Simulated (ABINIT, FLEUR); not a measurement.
An ABINIT input for a self-consistent single point of AgGaS2 (I-42d, 8 atoms in the cell) (DFT, PBE, plane waves, norm-conserving pseudopotentials (PseudoDojo nc-sr-05 PBE standard)):

```
# AgGaS2, PseudoDojo nc-sr-05 PBE standard
pp_dirpath "./"
pseudos "Ga.upf, Ag.upf, S.upf"
acell 12.4283622662 12.4283622662 12.4283622662
rprim
        -0.4386285630    0.4386285630    0.7843532160
         0.4386285630   -0.4386285630    0.7843532160
         0.4386285630    0.4386285630   -0.7843532160
natom 8
ntypat 3
znucl 31 47 16
typat 1 1 2 2 3 3 3 3
xred
         0.5000000000    0.5000000000    0.0000000000
         0.2500000000    0.7500000000    0.5000000000
         0.0000000000    0.0000000000    0.0000000000
         0.7500000000    0.2500000000    0.5000000000
         0.8750000000    0.8350000000    0.4600000000
         0.1650000000    0.6250000000    0.0400000000
         0.3750000000    0.4150000000    0.5400000000
         0.5850000000    0.1250000000    0.9600000000
ecut 82 Ry
occopt 3
tsmear 0.02 eV
nband 55
kptopt 1
ngkpt 4 4 4
nshiftk 1
shiftk 0 0 0
nstep 60
tolvrs 1.0e-11
prtwf 0
prtden 0
```

Task: Give the FLEUR input for the same structure, mesh, smearing and functional.

Result: One input that does it (others would too):

Input of the input generator:

```
scf AgGaS2
&input film=f /
-0.4386285630 0.4386285630 0.7843532160
0.4386285630 -0.4386285630 0.7843532160
0.4386285630 0.4386285630 -0.7843532160
12.4283622662
1.0 1.0 1.0

8
31 0.5000000000 0.5000000000 0.0000000000
31 0.2500000000 0.7500000000 0.5000000000
47 -0.0000000000 -0.0000000000 0.0000000000
47 0.7500000000 0.2500000000 0.5000000000
16 0.8750000000 0.8350000000 0.4600000000
16 0.1650000000 0.6250000000 0.0400000000
16 0.3750000000 0.4150000000 0.5400000000
16 0.5850000000 0.1250000000 0.9600000000

&comp jspins=1 /
&kpt div1=4 div2=4 div3=4 gamma=t /
&end /
```

```xml
<?xml version="1.0" encoding="UTF-8" standalone="no"?>
<fleurInput fleurInputVersion="0.39">
   <comment>
      scf AgGaS2                                                                                          
   </comment>
   <calculationSetup>
      <cutoffs Kmax="4.0" Gmax="16.0" GmaxXC="16.0" numbands="0"/>
      <scfLoop itmax="100" minDistance="0.00001" maxIterBroyd="15" imix="Anderson" alpha="0.05" precondParam="0.0" spinf="2.0"/>
      <coreElectrons ctail="T" frcor="F" kcrel="0" coretail_lmax="0"/>
      <xcFunctional name="pbe" relativisticCorrections="F"/>
      <magnetism jspins="1"/>
      <soc l_soc="F" theta="0.0" phi="0.0" spav="F"/>
      <expertModes spex="0" secvar="F"/>
      <geometryOptimization l_f="T" forcealpha="1.0" forcemix="BFGS" epsdisp="0.00001" epsforce="0.00001"/>
      <ldaU l_linMix="F" mixParam="0.05" spinf="1.0"/>
   </calculationSetup>
   <cell>
      <bzIntegration valenceElectrons="84.0" mode="hist" fermiSmearingEnergy="0.00073499">
         <kPointListSelection listName="default-1"/>
         <!-- k-points included here -->
         <xi:include xmlns:xi="http://www.w3.org/2001/XInclude" href="kpts.xml"> </xi:include>
      </bzIntegration>
      <!-- symmetry operations included here -->
      <xi:include xmlns:xi="http://www.w3.org/2001/XInclude" href="sym.xml"> </xi:include>
      <bulkLattice scale="1.0">
         <bravaisMatrix>
            <row-1>   -5.4514346812667300     5.4514346812667300     9.7482259131070190</row-1>
            <row-2>    5.4514346812667300    -5.4514346812667300     9.7482259131070190</row-2>
            <row-3>    5.4514346812667300     5.4514346812667300    -9.7482259131070190</row-3>
         </bravaisMatrix>
      </bulkLattice>
   </cell>
   <atomSpecies>
      <species name="Gallium (Ga)" element="Ga" atomicNumber="31">
         <mtSphere radius="2.49" gridPoints="859" logIncrement="0.015"/>
         <atomicCutoffs lmax="10" lnonsphr="8"/>
         <electronConfig flipSpins="F">
            <coreConfig>(1s1/2) (2s1/2) (2p1/2) (2p3/2) (3s1/2) (3p1/2) (3p3/2)</coreConfig>
            <valenceConfig>(4s1/2) (3d3/2) (3d5/2) (4p1/2) (4p3/2)</valenceConfig>
            <stateOccupation state="(4p1/2)" spinUp="0.1666666666667" spinDown="0.1666666666667"/>
            <stateOccupation state="(4p3/2)" spinUp="0.3333333333333" spinDown="0.3333333333333"/>
         </electronConfig>
         <energyParameters s="4" p="4" d="3" f="4"/>
         <lo type="HELO" l="2" n="4" eDeriv="0"/>
      </species>
      <species name="Silver (Ag)" element="Ag" atomicNumber="47">
         <mtSphere radius="2.68" gridPoints="925" logIncrement="0.014"/>
         <atomicCutoffs lmax="10" lnonsphr="8"/>
         <electronConfig flipSpins="F">
            <coreConfig>(1s1/2) (2s1/2) (2p1/2) (2p3/2) (3s1/2) (3p1/2) (3p3/2) (4s1/2) (3d3/2) (3d5/2)</coreConfig>
            <valenceConfig>(4p1/2) (4p3/2) (5s1/2) (4d3/2) (4d5/2)</valenceConfig>
            <stateOccupation state="(5s1/2)" spinUp="0.5" spinDown="0.5"/>
         </electronConfig>
         <energyParameters s="5" p="5" d="4" f="4"/>
         <lo type="SCLO" l="1" n="4" eDeriv="0"/>
         <lo type="HELO" l="2" n="5" eDeriv="0"/>
      </species>
      <species name="Sulfur (S)" element="S" atomicNumber="16">
         <mtSphere radius="1.62" gridPoints="559" logIncrement="0.02"/>
         <atomicCutoffs lmax="6" lnonsphr="4"/>
         <electronConfig flipSpins="F">
            <coreConfig>(1s1/2) (2s1/2) (2p1/2) (2p3/2)</coreConfig>
            <valenceConfig>(3s1/2) (3p1/2) (3p3/2)</valenceConfig>
            <stateOccupation state="(3p1/2)" spinUp="0.6666666666667" spinDown="0.6666666666667"/>
            <stateOccupation state="(3p3/2)" spinUp="1.3333333333333" spinDown="1.3333333333333"/>
         </electronConfig>
         <energyParameters s="3" p="3" d="3" f="4"/>
      </species>
   </atomSpecies>
   <atomGroups>
      <atomGroup species="Gallium (Ga)">
         <relPos label="                   1">1.000/2.000 1.000/2.000 .0000000000</relPos>
         <relPos label="                   2">1.000/4.000 -1.000/4.000 1.000/2.000</relPos>
         <force calculate="T" relaxXYZ="TTT"/>
      </atomGroup>
      <atomGroup species="Silver (Ag)">
         <relPos label="                   3">.0000000000 .0000000000 .0000000000</relPos>
         <relPos label="                   4">-1.000/4.000 1.000/4.000 1.000/2.000</relPos>
         <force calculate="T" relaxXYZ="TTT"/>
      </atomGroup>
      <atomGroup species="Sulfur (S)">
         <relPos label="                   5">-1.000/8.000 -.1650000000 .4600000000</relPos>
         <relPos label="                   6">.1650000000 -3.000/8.000 1.000/25.000</relPos>
         <relPos label="                   7">3.000/8.000 .4150000000 -.4600000000</relPos>
         <relPos label="                   8">-.4150000000 1.000/8.000 -1.000/25.000</relPos>
         <force calculate="T" relaxXYZ="TTT"/>
      </atomGroup>
   </atomGroups>
   <output dos="F" band="F" slice="F">
      <checks vchk="F" cdinf="F"/>
      <bandDOS minEnergy="-.5*Htr" maxEnergy="0.5*Htr" sigma="0.015" storeEVData="T"/>
      <vacuumDOS vacdos="F" integ="F" star="F" nstars="0" locx1="0.0" locy1="0.0" locx2="0.0" locy2="0.0" nstm="0" tworkf="0.0"/>
      <unfoldingBand unfoldBand="F" supercellX="1" supercellY="1" supercellZ="1"/>
      <plotting iplot="0" polar="F">
         <plot TwoD="T" vec1="  1.0  0.0  0.0" vec2="  0.0  1.0  0.0" vec3="  0.0  0.0  1.0" zero="  0.0  0.0  0.0" file="plot"/>
      </plotting>
      <chargeDensitySlicing numkpt="0" minEigenval="0.0" maxEigenval="0.0" nnne="0" pallst="F"/>
      <specialOutput eonly="F"/>
      <magneticCircularDichroism mcd="F" energyLo="-10.0" energyUp="0.0"/>
   </output>
  <!-- We include the file relax.xml here to enable relaxations (see documentation) -->
  <xi:include xmlns:xi="http://www.w3.org/2001/XInclude" href="relax.xml"> <xi:fallback/> </xi:include>
</fleurInput>
```

Basis, cutoffs, solver keys and any potentials are the target program's own. This input uses DFT, PBE, all-electron FLAPW (FLEUR), scalar-relativistic valence.

The starting cell has typed, rounded lattice constants, without a prior relaxation at this level. Its lattice was rescaled by a random factor within 2.5 % of one. For this run, on top of that: lattice scaled by 0.98.
